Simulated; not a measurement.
Levels about the gap of amorphous Ti20O45Nb2 (67 atoms in a cell of 831 Å³, 3.72 g/cm³; zone centre alone, so wide bands show as single levels with stretches between that a denser mesh fills), at the geometry that PBE relaxed, where it gives 2.2 GPa on a denser mesh. The participation number counts the atoms over which a state spreads; weights are charges in smoothed Voronoi cells. The levels come from a single point, so bond lengths are those of that geometry. Method of the levels: PBE, scalar-relativistic without spin-orbit coupling. Sampling: the zone centre alone; Fermi-Dirac width 0.02 eV; no spin polarisation. At PBE the levels at the filled edge of the gap are localised (band-tail or defect states).

It comes from a melt-quench run on a machine-learned potential (CHGNet), relaxed afterwards by DFT. O atoms were pushed apart under 1.9 Å during the dynamics, to hinder bonds among them. The hot cell started wider than the set density and was brought back towards it in steps. It is the lowest in DFT energy of 2 quenches. It is a model cell: composition and starting density were chosen by hand, and all elements were melted together. No dispersion term was used. Its density started from a set value of 3.72 and ended at 3.72 g/cm³. The quench (nominally 300 K/ps over its main leg) was far faster than any real one, so the model tends to hold more defects than a real film. A cell of this size samples the disorder only roughly. The volume was held where the preparation left it and the shape relaxed, at a PBE pressure of 2.2 GPa. Stress components on the final sampling reach 2.3 GPa. On a 2×2×2 Γ-centred mesh force components of up to 0.13 eV/Å stay, since the relaxation ran on the zone centre alone.

```tsv
E - E(highest filled), eV	filling	participation number	largest on	weight O	weight Ti	weight Nb
-0.42	filled	15.7	O, 3 neighbours	0.92	0.07	0.00
-0.41	filled	22.8	O, 2 neighbours	0.92	0.08	0.00
-0.32	filled	21.3	O, 2 neighbours	0.94	0.06	0.00
-0.27	filled	21.9	O, 3 neighbours	0.92	0.07	0.01
-0.21	filled	13.4	O, 3 neighbours	0.92	0.08	0.00
-0.07	filled	14.5	O, 2 neighbours	0.92	0.07	0.00
0.00	filled	12.2	O, 3 neighbours	0.94	0.06	0.00
2.55	empty	15.2	Ti, 6 neighbours	0.23	0.64	0.13
2.63	empty	18.8	Ti, 6 neighbours	0.23	0.63	0.15
2.67	empty	21.0	Ti, 5 neighbours	0.20	0.70	0.10
2.78	empty	21.5	Ti, 6 neighbours	0.19	0.78	0.03
2.82	empty	24.1	Ti, 5 neighbours	0.21	0.74	0.05
2.83	empty	11.4	Ti, 6 neighbours	0.19	0.80	0.01
2.87	empty	20.4	Ti, 6 neighbours	0.19	0.79	0.01
```

Most localised among these is the empty level at +2.83 eV, on a Ti atom, which has 6 neighbours (O 1.89 Å, O 1.95 Å, O 1.97 Å, O 2.02 Å, O 2.02 Å, O 2.03 Å).
